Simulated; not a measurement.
Structures of equal composition on the (001) surface of zinc-blende ZnS: (2x1) S dimers; relaxed from the ideal S plane. The slabs share one bottom face, and each structure is named by its start. These are constructed structures in small cells; real faces may alloy, dewet or reconstruct in larger ones, and not all known structures of the face are among them. Slabs of about 12 Å with all that they carry, Fermi-Dirac smearing of 0.025 eV. Bottom of the slabs: anion dimers. Relaxed from the named starts with such symmetry as they have, on meshes of like density; energies extrapolated to zero smearing; no spin-orbit coupling, no U. Spin-polarised runs, if any, are marked in brackets, and their order is one that fits the cell; the others ran without spin.

Host crystal: zinc-blende ZnS, with a band gap (PBE, scalar-relativistic without spin-orbit coupling).

All values below come from PBE (plane waves to 420 eV, PAW).

Problem. Order them by energy per 1x1 cell (lowest first) at the level PBE.

Solution. (2x1) S dimers (0.000 eV), relaxed from the ideal S plane (0.948 eV, no gap over 0.04 eV on the mesh)
